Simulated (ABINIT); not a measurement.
## How far to go with the k-point mesh: CdSe (R3m, 2 atoms in the cell)

```
CELL_PARAMETERS angstrom
      0.00000     3.04013     3.04013
      3.04013     0.00000     3.04013
      3.04013     3.04013     0.00000
ATOMIC_POSITIONS crystal
  Cd 0.00475 0.00475 0.00475
  Se 0.25000 0.25000 0.25000
```

Computed with LDA (PW92), PAW (JTH v2.0 LDA PAW) (plane waves; ABINIT).

Base settings: pseudos = [Cd.LDA_PW-JTH.xml, Se.LDA_PW-JTH.xml]; ecut = 40 Ry; pawecutdg = 80 Ry; pawxcdev = 0; ixc = 7; occopt = 3; tsmear = 0.00036749 Ha; ngkpt = 4 4 4; nshiftk = 1; shiftk = 0 0 0.

The second cell is the first with its lattice scaled by 0.98.

Only quantities that move along the ladder and can be compared are tabulated.

The count of work is k-points × plane waves × bands × iterations; it is no time. Core times come from one kind of shared machine, to one figure; runs under 30 s give none.

The starting cell has typed, rounded lattice constants, without a prior relaxation at this level. Its lattice was rescaled by up to half a per cent. One atom was moved a little off its site on purpose.

Steps (ngkpt): 2 2 2; 3 3 3; 4 4 4; 5 5 5; 6 6 6; 7 7 7; 8 8 8; 9 9 9; 10 10 10; 12 12 12; 15 15 15.

**Question.** What is the coarsest ngkpt that holds the free energy within 1 meV/atom of the last step, with all finer ones?

**Answer.** 8 8 8, at 0.24 of the last step's count of work and about 0.3 of the last step's time; the step before is off by 1.3 meV/atom.

**Question.** What is the coarsest ngkpt that holds the forces within 0.005 eV/Å of the last step, with all finer ones?

**Answer.** 4 4 4, at 0.069 of the last step's count of work and about 0.08 of the last step's time; the step before is off by 0.006 eV/Å.

**Question.** What is the coarsest ngkpt that holds the pressure within 1 GPa of the last step, with all finer ones?

**Answer.** 3 3 3, at 0.027 of the last step's count of work; the step before is off by 3.8 GPa.

| ngkpt | free energy less the last step's (meV/atom) | energy of the compressed cell less the first (meV/atom) | pressure (GPa) | largest difference of a force vector from the last step's (eV/Å) | gap on the mesh (eV) | count of work / last | core time / last (rough) |
|---|---|---|---|---|---|---|---|
| 2 2 2 | 613.77 | 39.24 | 1.92 | 0.030 | 0.076 | 0.0061 | – |
| 3 3 3 | 117.06 | 7.67 | -1.02 | 0.006 | 0.241 | 0.027 | – |
| 4 4 4 | 29.02 | 0.57 | -1.66 | 0.002 | 0.287 | 0.069 | 0.08 |
| 5 5 5 | 8.77 | -1.23 | -1.82 | 0.001 | 0.301 | 0.078 | 0.07 |
| 6 6 6 | 3.15 | -1.72 | -1.86 | 0.001 | 0.306 | 0.088 | 0.09 |
| 7 7 7 | 1.29 | -1.83 | -1.87 | 0.000 | 0.308 | 0.17 | 0.1 |
| 8 8 8 | 0.59 | -1.87 | -1.87 | 0.000 | 0.309 | 0.24 | 0.3 |
| 9 9 9 | 0.29 | -1.87 | -1.87 | 0.000 | 0.310 | 0.30 | 0.4 |
| 10 10 10 | 0.16 | -1.87 | -1.87 | 0.000 | 0.310 | 0.37 | 0.3 |
| 12 12 12 | 0.05 | -1.86 | -1.87 | 0.000 | 0.310 | 0.72 | 0.7 |
| 15 15 15 | 0.00 | -1.86 | -1.87 | 0.000 | 0.310 | 1.0 | 1 |

The energy difference between the two cells stays within 1 meV/atom of the last step's from 5 5 5 on, the total only from 8 8 8 on: much of the error is common to both cells and cancels.
